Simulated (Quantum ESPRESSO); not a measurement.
A user runs Quantum ESPRESSO on a (001) slab of TaC (cut from a parent of space group no. 225; 8 atoms in the cell) and asks whether the run is sound. The aim is a self-consistent single point with DFT, PBE, plane waves, GBRV 1.5 ultrasoft (PBE) pseudopotentials.

This input was run:

```fortran
&control
  calculation = 'scf'
  prefix = 'tac'
  outdir = './tmp/'
  pseudo_dir = './'
  tprnfor = .true.
  tstress = .true.
/
&system
  ibrav = 0
  nat = 8
  ntyp = 2
  ecutwfc = 40
  ecutrho = 320
  occupations = 'smearing'
  smearing = 'gauss'
  degauss = 0.0073499
/
&electrons
  conv_thr = 1.0d-10
  mixing_beta = 0.3
  mixing_mode = 'local-TF'
/
ATOMIC_SPECIES
C     12.0110  c_pbe_v1.2.uspp.F.UPF
Ta   180.9479  ta_pbe_v1.uspp.F.UPF
ATOMIC_POSITIONS angstrom
C    -1.551963000    1.551963000    3.233803571
C     0.000000000    0.000000000    0.999997148
C    -1.551963000    1.551963000    7.701607852
C     0.000000000    0.000000000    5.467697010
Ta    0.000000000    0.000000000    3.233803571
Ta   -1.551963000    1.551963000    0.999997148
Ta    0.000000000    0.000000000    7.701607852
Ta   -1.551963000    1.551963000    5.467697010
K_POINTS automatic
8 8 1  0 0 0
CELL_PARAMETERS angstrom
   3.103926000     0.000000000     0.000000000
  -3.103926000     3.103926000     0.000000000
   0.000000000     0.000000000     8.701605000
```

The program printed (abridged):

```
     Message from routine setup:
     using ibrav=0 with symmetry is DISCOURAGED, use correct ibrav instead
     G-vector sticks info
     --------------------
     sticks:   dense  smooth     PW     G-vecs:    dense   smooth      PW
   [... lines left out ...]
         3        C      tau(   3) = (  -0.5000000   0.5000000   2.4812473  )
         4        C      tau(   4) = (   0.0000000   0.0000000   1.7615423  )
         5        Ta     tau(   5) = (   0.0000000   0.0000000   1.0418430  )
         6        Ta     tau(   6) = (  -0.5000000   0.5000000   0.3221717  )
         7        Ta     tau(   7) = (   0.0000000   0.0000000   2.4812473  )
         8        Ta     tau(   8) = (  -0.5000000   0.5000000   1.7615423  )

     number of k points=    15  Gaussian smearing, width (Ry)=  0.0073
                       cart. coord. in units 2pi/alat
        k(    1) = (   0.0000000   0.0000000   0.0000000), wk =   0.0312500
        k(    2) = (   0.0000000   0.1250000   0.0000000), wk =   0.1250000
        k(    3) = (   0.0000000   0.2500000   0.0000000), wk =   0.1250000
   [... 12 lines left out ...]

     Dense  grid:    54793 G-vectors     FFT dimensions: (  36,  48,  96)

     Smooth grid:    19343 G-vectors     FFT dimensions: (  24,  36,  72)

     Initial potential from superposition of free atoms

     starting charge      67.9954, renormalised to      68.0000

     negative rho (up, down):  3.753E-01 0.000E+00
     Self-consistent Calculation

     iteration #  1     ecut=    40.00 Ry     beta= 0.30

     negative rho (up, down):  3.756E-01 0.000E+00

     total energy              =    -613.91521850 Ry
     estimated scf accuracy    <       2.32848590 Ry

     iteration #  2     ecut=    40.00 Ry     beta= 0.30

     negative rho (up, down):  3.800E-01 0.000E+00

     total energy              =    -613.53638046 Ry
     estimated scf accuracy    <       0.97008572 Ry

     iteration #  3     ecut=    40.00 Ry     beta= 0.30

     negative rho (up, down):  3.872E-01 0.000E+00

     total energy              =    -613.76041983 Ry
     estimated scf accuracy    <       0.03163849 Ry

   [... 12 blocks of this kind left out ...]

     iteration # 16     ecut=    40.00 Ry     beta= 0.30

     negative rho (up, down):  3.990E-01 0.000E+00

     total energy              =    -613.76564116 Ry
     estimated scf accuracy    <          1.8E-10 Ry

     iteration # 17     ecut=    40.00 Ry     beta= 0.30

     negative rho (up, down):  3.990E-01 0.000E+00
     End of self-consistent calculation

     the Fermi energy is    21.4589 ev

!    total energy              =    -613.76564116 Ry
     estimated scf accuracy    <          2.3E-12 Ry
     smearing contrib. (-TS)   =      -0.00079742 Ry
     internal energy E=F+TS    =    -613.76484374 Ry

     convergence has been achieved in  17 iterations

     negative rho (up, down):  3.990E-01 0.000E+00

     Forces acting on atoms (cartesian axes, Ry/au):

     atom    1 type  1   force =     0.00000000    0.00000000    0.01406073
     atom    2 type  1   force =     0.00000000    0.00000000    0.11323610
     atom    3 type  1   force =     0.00000000    0.00000000   -0.11327619
     atom    4 type  1   force =     0.00000000    0.00000000   -0.01402053
   [... lines left out ...]
     Total force =     0.242161     Total SCF correction =     0.000006
   [... lines left out ...]

     negative rho (up, down):  3.990E-01 0.000E+00
          total   stress  (Ry/bohr**3)                   (kbar)     P=      256.38
   0.00182738   0.00000000   0.00000000          268.82        0.00        0.00
   0.00000000   0.00182738   0.00000000            0.00      268.82        0.00
   0.00000000   0.00000000   0.00157379            0.00        0.00      231.51

   JOB DONE.
```

**Question.** Is anything amiss in this input, and did it matter?

**Answer.** The run is not sound. The fault is too little vacuum between periodic images. Layers that are a few Å apart interact, so the cell no longer models an isolated surface or sheet. To fix it, widen the vacuum. The run converged in 17 iterations without an error; against the sound input the free energy drops by 200 meV/atom and the largest force goes from 2.009 to 3.282 eV/Å.

The sound input it was made from differs as follows (other fixes are possible):
```diff
-C    -1.551963000    1.551963000    3.233803571
-C     0.000000000    0.000000000    0.999997148
-C    -1.551963000    1.551963000    7.701607852
-C     0.000000000    0.000000000    5.467697010
-Ta    0.000000000    0.000000000    3.233803571
-Ta   -1.551963000    1.551963000    0.999997148
-Ta    0.000000000    0.000000000    7.701607852
-Ta   -1.551963000    1.551963000    5.467697010
+C     1.551963000    1.551963000    9.233803769
+C     0.000000000    0.000000000    6.999997621
+C     1.551963000    1.551963000   13.701602379
+C     0.000000000    0.000000000   11.467692723
+Ta    0.000000000    0.000000000    9.233803769
+Ta    1.551963000    1.551963000    6.999997621
+Ta    0.000000000    0.000000000   13.701602379
+Ta    1.551963000    1.551963000   11.467692723
-   0.000000000     0.000000000     8.701605000
+   0.000000000     0.000000000    20.701600000
```

With that input, the run converged in 33 iterations: free energy E − TS -8349.1035 eV; Fermi level (on the code's own zero) 7.04 eV; pressure averaged over the cell with its vacuum 0.64 GPa; largest force (vector length) 2.009 eV/Å (DFT, PBE, plane waves, GBRV 1.5 ultrasoft (PBE) pseudopotentials).

On the sound input: the starting cell comes from a database of computed structures (which also holds hypothetical and non-ambient phases and stackings), without a prior relaxation at this level. The slab is cut from that crystal, and its faces are unrelaxed. Its lattice was rescaled in the plane by a random factor within 2.5 % of one. Spin polarisation is off. Forces in this geometry exceed 1 eV/Å.
